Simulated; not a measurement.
Start from CdSe in the zinc blende structure (space group F-43m, No. 216).

```
CdSe
1.0
    0.00000     3.09821     3.09821
    3.09821     0.00000     3.09821
    3.09821     3.09821     0.00000
Cd Se
1 1
Cartesian
  0.00000   0.00000   0.00000
  1.54910   1.54910   1.54910
```

Cartesian axes are those of the cell as printed.

Computed with PBE (plane waves to 420 eV, PAW, scalar-relativistic without spin-orbit coupling).

For the base:

```
Quantity      Value
--------  ---------
Pressure  -0.01 GPa
```

One thing is altered: uniaxial strain ε_zz = −1.50 %, all other strain components held at zero, atoms relaxed at fixed cell.

**Question.** What happens to the pressure and energy relative to the base?

**Answer.** The pressure (mean of the normal stresses, compression positive) rises by 0.70 GPa (-0.01 GPa → 0.69 GPa); the energy grows by 1.2 meV/atom.

No phonon test of stability was made.

The program is a code for electronic structure.
